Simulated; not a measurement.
A structure of hcp Sc (0 0 1) on rock-salt MgO (1 1 1) (film strained to the substrate, started from cuts of the bulks and a machine-learned relaxation; slabs Mg24O20 and Sc12, which can lie off the formulas) off equilibrium:

```xyz
56
Lattice="6.0155 0.0000 0.0002 3.0078 5.2096 -0.0002 -1.0017 0.8666 25.2142" Properties=species:S:1:pos:R:3 pbc="T T T"
Mg     3.6339     3.1901     1.2404
Mg     6.7511     3.0711     1.3161
Mg     2.0389     0.4268     1.2566
Mg     4.9900     0.6185     1.3331
Mg     0.5983     1.3858     3.8203
Mg     3.5913     1.3981     3.8164
Mg     2.1079     4.0025     3.8189
Mg     5.1150     3.9915     3.8084
Mg     6.6127     4.8645     6.2534
Mg     3.6057     4.8647     6.2568
Mg     5.1091     2.2594     6.2535
Mg     2.1000     2.2602     6.2575
Mg     3.6048     3.1292     8.7027
Mg     6.6125     3.1277     8.7098
Mg     2.1013     0.5228     8.7113
Mg     5.1088     0.5231     8.7122
Mg     0.5993     1.3857    11.1631
Mg     3.6042     1.4123    11.1405
Mg     2.0980     3.9926    11.1479
Mg     5.1057     3.9910    11.1430
Mg     6.5766     4.9962    13.5802
Mg     3.5879     4.7465    13.6872
Mg     5.2059     2.2638    13.7046
Mg     2.0571     2.2875    13.7445
O      5.1087     2.2618     2.6239
O      2.1087     2.2575     2.6244
O      6.6128     4.8648     2.6217
O      3.6035     4.8662     2.6189
O      2.1001     0.5229     5.0485
O      5.1090     0.5236     5.0486
O      3.6049     3.1294     5.0478
O      6.6135     3.1277     5.0477
O      2.1012     3.9961     7.4814
O      5.1087     3.9962     7.4812
O      0.5973     1.3914     7.4824
O      3.6048     1.3916     7.4815
O      5.1086     2.2613     9.9143
O      2.1007     2.2613     9.9152
O      6.6120     4.8650     9.9149
O      3.6048     4.8637     9.9159
O      2.0958     0.5275    12.3384
O      5.1049     0.5258    12.3390
O      3.6034     3.1274    12.3490
O      6.6100     3.1294    12.3423
Sc     3.7393     2.5995    16.3944
Sc     0.7657     0.9091    16.3757
Sc     6.7984     4.2358    16.3719
Sc     1.7591     2.5967    18.8634
Sc     4.7645     0.8660    18.8461
Sc     4.7583     4.3455    18.8466
Sc     3.7634     2.5976    21.3336
Sc     0.7573     0.8728    21.3208
Sc     6.7600     4.3379    21.3317
Sc     1.7692     2.6235    23.8056
Sc     4.8394     0.8057    23.7968
Sc     4.6792     4.3748    23.8007
```

All values below come from PBE (plane waves to 420 eV, PAW). No spin–orbit coupling; the runs are not spin-polarised. Its k-point mesh 5×5×1, Fermi–Dirac width 0.05 eV.

Task: What forces act on the atoms (eV/Å, in the order given), and what is the pressure?

Result: 
```tsv
atom	Fx	Fy	Fz
Mg1	-0.039	-0.112	0.731
Mg2	-0.217	0.120	0.681
Mg3	0.129	0.133	0.670
Mg4	0.101	-0.118	0.656
Mg5	0.003	0.020	0.151
Mg6	0.010	0.004	0.170
Mg7	-0.002	-0.020	0.158
Mg8	-0.005	-0.005	0.199
Mg9	-0.004	0.001	0.209
Mg10	0.005	-0.003	0.189
Mg11	-0.004	0.004	0.202
Mg12	0.003	0.000	0.186
Mg13	-0.004	0.004	-0.181
Mg14	0.001	-0.004	-0.202
Mg15	-0.006	0.005	-0.207
Mg16	0.004	0.001	-0.212
Mg17	0.001	-0.003	-0.220
Mg18	-0.010	-0.037	-0.136
Mg19	-0.012	0.018	-0.171
Mg20	0.008	0.036	-0.161
Mg21	0.097	-0.153	-0.699
Mg22	-0.014	0.209	-0.693
Mg23	-0.117	-0.050	-0.689
Mg24	0.035	-0.017	-0.756
O25	0.040	0.062	-0.691
O26	0.041	-0.028	-0.700
O27	-0.014	-0.049	-0.681
O28	-0.054	0.005	-0.730
O29	-0.001	-0.004	-0.209
O30	-0.005	0.005	-0.216
O31	0.002	0.002	-0.198
O32	0.010	-0.004	-0.210
O33	-0.004	0.005	0.001
O34	0.004	0.001	-0.001
O35	-0.003	0.000	0.005
O36	0.001	-0.001	0.001
O37	-0.004	0.002	0.222
O38	0.003	0.006	0.212
O39	-0.003	0.009	0.222
O40	-0.007	-0.013	0.216
O41	-0.059	0.003	0.650
O42	0.020	0.011	0.694
O43	0.019	-0.046	0.738
O44	0.020	0.111	0.727
Sc45	-0.016	0.026	0.001
Sc46	0.039	-0.085	0.148
Sc47	-0.012	0.019	0.170
Sc48	-0.018	0.014	0.021
Sc49	-0.010	-0.035	0.081
Sc50	0.050	-0.036	0.086
Sc51	0.009	0.013	-0.088
Sc52	-0.014	-0.032	-0.028
Sc53	0.014	0.016	-0.086
Sc54	-0.111	-0.070	-0.096
Sc55	-0.037	0.096	-0.044
Sc56	0.142	-0.039	-0.094
```

Pressure: -0.50 GPa.
